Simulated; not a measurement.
Worked example: self-consistent single point of a (110) slab of ScAl3 (cut from a parent of space group no. 221; 16 atoms in the cell).

Level of theory: PBE, PAW files (plane waves).

The change in words: 1 x 2 x 1 supercell, mesh divided and rounded up; kpoints.mp_grid.grid: 7 5 1 → 7 3 1. Reference geometry:
```xyz
8
Lattice="4.0878 0.0000 0.0000 0.0000 5.7810 0.0000 0.0000 0.0000 18.3358" Properties=species:S:1:pos:R:3 pbc="T T T"
Sc     0.0205     3.5685     8.4292
Sc     0.0125     0.7334    11.3275
Al     2.0314     5.0075     6.9826
Al     2.0162     2.1899     6.9636
Al     0.0020     0.7030     8.4810
Al     2.0717     2.2274     9.8765
Al     2.0514     5.0834     9.9523
Al    -0.0301     3.6109    11.3306
```

Reference input (self-consistent single point, DFT, PBE, plane waves, PAW files): basis.ecutwfc = 420 eV; kpoints.mp_grid.grid = 7 5 1; hamiltonian.xc = pbe; hamiltonian.pseudopotentials = {kind: paw} (the program's default PAW files); scf.occupations.method = fermi_dirac; scf.occupations.width = 0.1 eV; efield.axis = 3; efield.dipole_correction = true. This run's input differs from it in these lines:

Input:
```diff
@@ -3,13 +3,21 @@
     - [4.08781000, 0.00000000, 0.00000000]
-    - [0.00000000, 5.78103600, 0.00000000]
+    - [0.00000000, 11.56207200, 0.00000000]
     - [0.00000000, 0.00000000, 18.33580000]
   atoms:
-    - { symbol: Sc, position: [0.00501800, 0.61726900, 0.45971200] }
-    - { symbol: Sc, position: [0.00305000, 0.12686000, 0.61778000] }
-    - { symbol: Al, position: [0.49695300, 0.86620200, 0.38081600] }
-    - { symbol: Al, position: [0.49322100, 0.37881600, 0.37977900] }
-    - { symbol: Al, position: [0.00049400, 0.12161200, 0.46254000] }
-    - { symbol: Al, position: [0.50680100, 0.38529900, 0.53864300] }
-    - { symbol: Al, position: [0.50182300, 0.87933200, 0.54277900] }
-    - { symbol: Al, position: [-0.00735900, 0.62460800, 0.61795200] }
+    - { symbol: Sc, position: [0.00501800, 0.30863400, 0.45971200] }
+    - { symbol: Sc, position: [0.00501800, 0.80863400, 0.45971200] }
+    - { symbol: Sc, position: [0.00305000, 0.06343000, 0.61778000] }
+    - { symbol: Sc, position: [0.00305000, 0.56343000, 0.61778000] }
+    - { symbol: Al, position: [0.49695300, 0.43310100, 0.38081600] }
+    - { symbol: Al, position: [0.49695300, 0.93310100, 0.38081600] }
+    - { symbol: Al, position: [0.49322100, 0.18940800, 0.37977900] }
+    - { symbol: Al, position: [0.49322100, 0.68940800, 0.37977900] }
+    - { symbol: Al, position: [0.00049400, 0.06080600, 0.46254000] }
+    - { symbol: Al, position: [0.00049400, 0.56080600, 0.46254000] }
+    - { symbol: Al, position: [0.50680100, 0.19265000, 0.53864300] }
+    - { symbol: Al, position: [0.50680100, 0.69265000, 0.53864300] }
+    - { symbol: Al, position: [0.50182300, 0.43966600, 0.54277900] }
+    - { symbol: Al, position: [0.50182300, 0.93966600, 0.54277900] }
+    - { symbol: Al, position: [-0.00735900, 0.31230400, 0.61795200] }
+    - { symbol: Al, position: [-0.00735900, 0.81230400, 0.61795200] }
 basis:
@@ -17,3 +25,3 @@
 kpoints:
-  mp_grid: { grid: [7, 5, 1] }
+  mp_grid: { grid: [7, 3, 1] }
 hamiltonian:
```

The program printed (abridged):

```
SCF iter   1: F=—  HF=-14997.586416 eV  |F-HF|=—  |Δ(HF+E_count)|=         —  Δρ=2.32e-2  dr2=3.64e1  ethr=3.10e-3  p=0.000 e·Å  D=1.20e-7 V/Å  ΔV_dip=-0.00 eV  dr2_dipole=1.11e-1  V_vac-E_F(+/−)=6.77/6.77 eV  ⟨swp⟩=9.1  Hψ=3317  notcnv=0
all-band conjugate gradients solve this SCF's bands
efield: sawtooth ramp at fractional position 0.9489 (placed from the atoms, in the widest stretch of the axis that holds none …
   [... lines left out ...]
SCF iter   8: F=—  HF=-14991.597167 eV  |F-HF|=—  |Δ(HF+E_count)|=   5.52e-6  Δρ=6.87e-6  dr2=4.23e-7  ethr=9.19e-9  p=0.109 e·Å  D=2.27e-2 V/Å  ΔV_dip=-0.42 eV  dr2_dipole=1.66e-8  V_vac-E_F(+/−)=3.69/4.10 eV  ⟨swp⟩=2.5  Hψ=1005  notcnv=0
SCF iter   9: F=-14991.597167 eV  HF=-14991.597167 eV  |F-HF|=4.18e-9  |Δ(HF+E_count)|=   1.83e-7  Δρ=2.30e-6  dr2=4.88e-8  ethr=1.25e-10  p=0.109 e·Å  D=2.27e-2 V/Å  ΔV_dip=-0.42 eV  dr2_dipole=6.36e-10  V_vac-E_F(+/−)=3.69/4.10 eV  ⟨swp⟩=18.2  [...]
SCF 1 converged in 9 iterations: F = -14991.597167 eV  dr2 = 4.88e-8
Free energy (F): -14991.597167 eV
Internal energy: -14991.305188 eV  (E = F + TS)
E sigma→0 (E₀):  -14991.451177 eV
Entropy (-TS):   -0.291979 eV (-18.249 meV/atom)
Fermi energy:    0.262642 eV
Dipole field:    D = 0.022675 V/Å  (p = 0.108597 e·Å, saw-weighted, corrected)
Work function:   Φ+ = 3.6887 eV   Φ− = 4.1046 eV
Levels:          The Fermi level and band energies are counted from a zero that moves with the ramp; work functions are not
--- Forces (eV/Å), atoms counted from 1 ---
  atom   1  Sc    -0.16781464     0.45005608    -0.00056058
  atom   2  Sc    -0.16781464     0.45005608    -0.00056058
  atom   3  Sc     0.01031733     0.12192450     0.20579551
  atom   4  Sc     0.01031733     0.12192450     0.20579551
   [... lines left out ...]
  atom  10  Al     0.00252291    -0.06749839    -1.07310198
  atom  11  Al    -0.13346019    -0.32752323     0.30133392
  atom  12  Al    -0.13346019    -0.32752323     0.30133392
  atom  13  Al     0.00162184    -0.18094021    -0.11876373
  atom  14  Al     0.00162184    -0.18094021    -0.11876373
  atom  15  Al     0.09043254     0.06653803     0.07126488
  atom  16  Al     0.09043254     0.06653803     0.07126488
```

The run converged in 9 iterations. Against the reference run the free energy goes down by 1.9 meV/atom and the largest force hardly changes (1.082 to 1.075 eV/Å). The doubled cell repeats the same structure, so these differences are k-mesh error and no physical effect: rounded up, the mesh samples the doubled axis more densely than the reference mesh did.

The starting cell comes from a database of computed structures (which also holds hypothetical and non-ambient phases and stackings), without a prior relaxation at this level. The slab is cut from that crystal, and its faces are unrelaxed. Its atoms were displaced at random. Forces in this geometry exceed 1 eV/Å.

Cost on one core of a shared machine: roughly 40 s.
